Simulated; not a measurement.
Start from TlBr in the CsCl type structure (space group Pm-3m, No. 221).

```xyz
2
Lattice="4.0532 0.0000 0.0000 0.0000 4.0532 0.0000 0.0000 0.0000 4.0532" Properties=species:S:1:pos:R:3 pbc="T T T"
Tl     0.0000     0.0000     0.0000
Br     2.0266     2.0266     2.0266
```

Cartesian axes are those of the cell as printed.

Level of theory: PBE, without spin-orbit coupling.

The change: every lattice vector is shortened by 2.00 %, atoms relaxed at fixed cell.

Predict the stress tensor and what it implies for the stiffness.

Stress of the strained cell less that of the base (GPa, compression positive):
```
   1.39    0.00    0.00
   0.00    1.39    0.00
   0.00    0.00    1.39
```

Then B = −ΔP/(ΔV/V₀) with ΔV/V₀ = -0.0588 gives secant stiffness values (nonlinear terms included at this strain): B ≈ 24 GPa.

As a check, the harmonic strain energy −½ V₀ Δσ:ε is 8.7 meV/atom; the computed energy rise is 7.9 meV/atom.

No phonon test of stability was made.
